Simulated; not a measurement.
Consider this model of amorphous Si20P2O45. The frame is taken from the quench, at a set temperature of 300 K (mean kinetic temperature of the stretch 327 K), run with the CHGNet potential and a short-range wall. O atoms were pushed apart under 1.9 Å during the dynamics, to hinder bonds among them. The volume is set by the preparation, not predicted. It is a model cell: composition and starting density were chosen by hand, and all elements were melted together. The stretch lasted under a few ps.

```yaml
crystal:
  lattice:
    - [9.77875, 0.00000, 0.00000]
    - [0.00000, 9.77875, 0.00000]
    - [0.00000, 0.00000, 9.77875]
  atoms:
    - { symbol: Si, position: [0.14800, 0.83579, 0.52537] }
    - { symbol: Si, position: [0.84312, 0.73902, 0.23554] }
    - { symbol: Si, position: [0.36530, 0.56656, 0.17750] }
    - { symbol: Si, position: [0.85679, 0.23365, 0.43583] }
    - { symbol: Si, position: [0.65937, 0.10759, 0.82639] }
    - { symbol: Si, position: [0.82713, 0.36324, 0.73683] }
    - { symbol: Si, position: [0.56898, 0.17705, 0.34836] }
    - { symbol: Si, position: [0.56166, 0.90006, 0.51791] }
    - { symbol: Si, position: [0.49929, 0.24889, 0.61432] }
    - { symbol: Si, position: [0.47289, 0.08291, 0.06609] }
    - { symbol: Si, position: [0.59129, 0.61459, 0.38233] }
    - { symbol: Si, position: [0.21914, 0.15411, 0.53380] }
    - { symbol: Si, position: [0.10290, 0.24424, 0.25144] }
    - { symbol: Si, position: [0.37562, 0.75709, 0.71199] }
    - { symbol: Si, position: [0.59474, 0.51867, 0.67807] }
    - { symbol: Si, position: [0.21959, 0.43666, 0.00280] }
    - { symbol: Si, position: [0.15050, 0.02925, 0.04357] }
    - { symbol: Si, position: [0.23742, 0.73668, 0.99210] }
    - { symbol: Si, position: [0.86828, 0.92370, 0.50144] }
    - { symbol: Si, position: [0.10311, 0.24825, 0.80222] }
    - { symbol: P, position: [0.09687, 0.61724, 0.33319] }
    - { symbol: P, position: [0.68134, 0.86118, 0.00020] }
    - { symbol: O, position: [0.09545, 0.10962, 0.90004] }
    - { symbol: O, position: [0.75733, 0.24095, 0.83350] }
    - { symbol: O, position: [0.03702, 0.55025, 0.44982] }
    - { symbol: O, position: [0.16098, 0.76555, 0.37229] }
    - { symbol: O, position: [0.72336, 0.89593, 0.57724] }
    - { symbol: O, position: [0.72395, 0.63609, 0.28577] }
    - { symbol: O, position: [0.13553, 0.34293, 0.10974] }
    - { symbol: O, position: [0.09850, 0.21184, 0.64066] }
    - { symbol: O, position: [0.52769, 0.14204, 0.92336] }
    - { symbol: O, position: [0.64530, 0.53826, 0.51608] }
    - { symbol: O, position: [0.47563, 0.62492, 0.71661] }
    - { symbol: O, position: [0.48506, 0.53138, 0.28744] }
    - { symbol: O, position: [0.57196, 0.94060, 0.09512] }
    - { symbol: O, position: [0.08056, 0.09584, 0.17922] }
    - { symbol: O, position: [0.98865, 0.84150, 0.58188] }
    - { symbol: O, position: [0.72923, 0.20848, 0.33888] }
    - { symbol: O, position: [0.86377, 0.86026, 0.34840] }
    - { symbol: O, position: [0.51394, 0.29342, 0.45199] }
    - { symbol: O, position: [0.99794, 0.65647, 0.21011] }
    - { symbol: O, position: [0.22036, 0.22407, 0.37666] }
    - { symbol: O, position: [0.96670, 0.29706, 0.32309] }
    - { symbol: O, position: [0.23977, 0.73010, 0.62044] }
    - { symbol: O, position: [0.63299, 0.74072, 0.92517] }
    - { symbol: O, position: [0.80367, 0.83920, 0.10030] }
    - { symbol: O, position: [0.52051, 0.75759, 0.43739] }
    - { symbol: O, position: [0.22086, 0.54557, 0.27286] }
    - { symbol: O, position: [0.97871, 0.36252, 0.81281] }
    - { symbol: O, position: [0.34587, 0.71747, 0.12302] }
    - { symbol: O, position: [0.31609, 0.04197, 0.05737] }
    - { symbol: O, position: [0.53154, 0.02924, 0.41630] }
    - { symbol: O, position: [0.83140, 0.32705, 0.57190] }
    - { symbol: O, position: [0.51081, 0.18403, 0.19646] }
    - { symbol: O, position: [0.45545, 0.89745, 0.64918] }
    - { symbol: O, position: [0.73144, 0.97288, 0.88939] }
    - { symbol: O, position: [0.23459, 0.34585, 0.85271] }
    - { symbol: O, position: [0.60206, 0.11806, 0.66743] }
    - { symbol: O, position: [0.74072, 0.50300, 0.75769] }
    - { symbol: O, position: [0.51691, 0.37328, 0.71185] }
    - { symbol: O, position: [0.12674, 0.86278, 0.02424] }
    - { symbol: O, position: [0.21311, 0.99118, 0.50791] }
    - { symbol: O, position: [0.90808, 0.07973, 0.48541] }
    - { symbol: O, position: [0.32957, 0.79981, 0.86890] }
    - { symbol: O, position: [0.16632, 0.59282, 0.95605] }
    - { symbol: O, position: [0.34528, 0.18441, 0.63219] }
    - { symbol: O, position: [0.37935, 0.45955, 0.05363] }
```

These are PBE, scalar-relativistic without spin-orbit coupling (plane waves to 420 eV, PAW) values and carry that method's errors. Sampling: the zone centre alone; Fermi-Dirac width 0.02 eV; no spin polarisation.

Q: What static pressure (without the ions' kinetic part) does the frame have on this sampling and cutoff?

A: 7.9 kbar

Q: Give the DFT forces beside those of the CHGNet potential, and the mean absolute difference of the components.

A: 
```csv
atom,Fx,Fy,Fz,Fx CHGNet,Fy CHGNet,Fz CHGNet
Si1,0.36,-0.05,0.21,0.48,-0.04,0.22
Si2,0.96,0.96,0.32,0.87,0.90,0.15
Si3,0.94,-0.34,2.96,0.80,-0.55,2.67
Si4,1.67,-0.14,0.54,1.65,-0.10,0.41
Si5,-0.64,2.23,-0.51,-0.60,1.90,-0.47
Si6,1.22,-1.53,1.24,1.18,-1.58,1.29
Si7,-0.04,-0.55,-0.01,-0.07,-0.44,0.05
Si8,0.00,-0.07,1.10,-0.07,-0.05,1.13
Si9,-1.03,-3.16,-0.49,-1.01,-3.11,-0.57
Si10,1.55,-0.75,0.89,1.34,-0.57,0.91
Si11,-0.26,1.05,0.22,-0.46,0.83,0.02
Si12,-1.34,0.34,-0.26,-1.29,0.34,-0.21
Si13,1.24,0.31,-0.47,1.30,0.33,-0.55
Si14,0.83,1.66,0.53,0.70,1.65,0.63
Si15,0.11,0.20,-0.53,0.11,0.16,-0.46
Si16,0.18,-1.65,-3.88,0.34,-1.58,-3.52
Si17,-0.21,-0.22,-1.85,-0.14,-0.28,-1.81
Si18,0.33,2.65,0.07,0.35,2.46,0.10
Si19,-0.16,-1.38,-0.06,-0.20,-1.18,-0.02
Si20,0.46,1.12,0.84,0.51,1.08,0.94
P21,0.15,2.84,0.59,0.53,2.15,0.41
P22,-1.44,0.40,-0.72,-1.41,0.36,-0.42
O23,0.25,-0.15,0.70,0.29,-0.15,0.73
O24,0.45,-0.01,-0.43,0.44,0.10,-0.39
O25,-1.11,-1.02,1.37,-1.05,-0.82,1.18
O26,-0.50,0.03,-0.22,-0.54,0.18,-0.13
O27,-1.07,-0.24,-0.70,-1.00,-0.27,-0.65
O28,1.01,0.44,-1.03,1.02,0.46,-0.97
O29,-0.30,-0.56,1.71,-0.27,-0.36,1.73
O30,0.48,-0.77,-1.13,0.44,-0.78,-1.23
O31,-0.28,0.10,0.07,-0.24,0.10,0.05
O32,-0.60,-0.56,1.38,-0.53,-0.54,1.41
O33,0.03,0.40,-0.09,0.01,0.43,-0.12
O34,-0.43,0.36,-0.38,-0.39,0.38,-0.31
O35,0.00,0.24,-0.52,0.00,0.24,-0.60
O36,-0.09,-0.70,-0.29,-0.07,-0.59,-0.21
O37,1.06,0.22,0.09,1.01,0.16,0.08
O38,-0.29,-0.14,-0.54,-0.26,-0.16,-0.50
O39,-0.12,-0.76,-0.87,-0.10,-0.73,-0.83
O40,-0.36,-0.20,1.05,-0.36,-0.20,1.01
O41,-2.05,0.56,-0.33,-2.04,0.53,-0.12
O42,-0.68,0.15,0.03,-0.68,0.23,0.01
O43,-0.82,0.04,0.92,-0.79,0.07,0.87
O44,-0.38,0.68,-0.03,-0.42,0.65,-0.06
O45,-0.11,-0.39,0.52,-0.02,-0.18,0.47
O46,0.91,-1.03,0.56,0.78,-0.97,0.45
O47,0.63,0.08,-0.78,0.62,0.14,-0.75
O48,1.67,-1.48,-1.43,1.48,-1.21,-1.26
O49,-0.76,0.08,-0.49,-0.89,0.16,-0.56
O50,-0.42,1.28,-0.94,-0.44,1.30,-0.90
O51,-0.11,0.47,0.28,-0.19,0.43,0.26
O52,0.22,-0.57,-0.17,0.22,-0.60,-0.18
O53,-0.10,-0.28,-0.07,0.00,-0.22,0.00
O54,-1.05,-0.33,-1.47,-0.95,-0.40,-1.39
O55,-0.08,-1.48,0.24,-0.01,-1.52,0.15
O56,0.68,-0.33,0.37,0.60,-0.38,0.33
O57,-0.79,0.28,1.78,-0.80,0.25,1.69
O58,-0.27,0.90,-0.27,-0.31,0.91,-0.33
O59,-0.01,0.50,0.12,0.08,0.46,0.04
O60,0.52,1.73,0.39,0.48,1.65,0.40
O61,0.07,0.00,0.34,0.01,-0.08,0.33
O62,-0.76,-1.47,0.11,-0.87,-1.47,0.08
O63,0.07,1.80,-0.07,0.09,1.74,-0.06
O64,0.13,-0.61,-1.05,0.20,-0.65,-1.05
O65,-0.42,-1.26,0.67,-0.50,-1.19,0.59
O66,1.73,0.58,-0.29,1.86,0.70,-0.25
O67,-0.84,-0.52,0.14,-0.83,-0.48,0.10
```
(forces in eV/Å)
Mean absolute difference 0.073 eV/Å against an r.m.s. DFT component of 0.92 eV/Å.
